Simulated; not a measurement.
Start from SnO (space group P4/nmm, No. 129; layered, stacked along the Cartesian z axis).

```xyz
4
Lattice="3.8371 0.0000 0.0000 0.0000 3.8371 0.0000 0.0000 0.0000 4.7588" Properties=species:S:1:pos:R:3 pbc="T T T"
Sn     1.9185     0.0000     3.6004
Sn     0.0000     1.9185     1.1584
O      1.9185     1.9185     0.0000
O      0.0000     0.0000     0.0000
```

Cartesian axes are those of the cell as printed.

Method: PBE-D3(BJ)/PAW, no spin-orbit coupling.

For the base:

| Item | Value |
|---|---|
| Shortest interatomic distance | 2.241 Å |

It is then changed as follows: uniaxial strain ε_xx = −3.00 %, all other strain components held at zero; the atoms relax in the strained cell.

Q: How does this affect the energy relative to the base, shortest interatomic distance and largest internal atomic displacement?

A: The energy goes up by 4.7 meV/atom; the shortest interatomic distance shrinks by 0.024 Å (2.241 Å → 2.217 Å); the largest internal atomic displacement amounts to 0.029 Å.

Whether these cells are dynamically stable was not tested. The final runs are not spin-polarised.
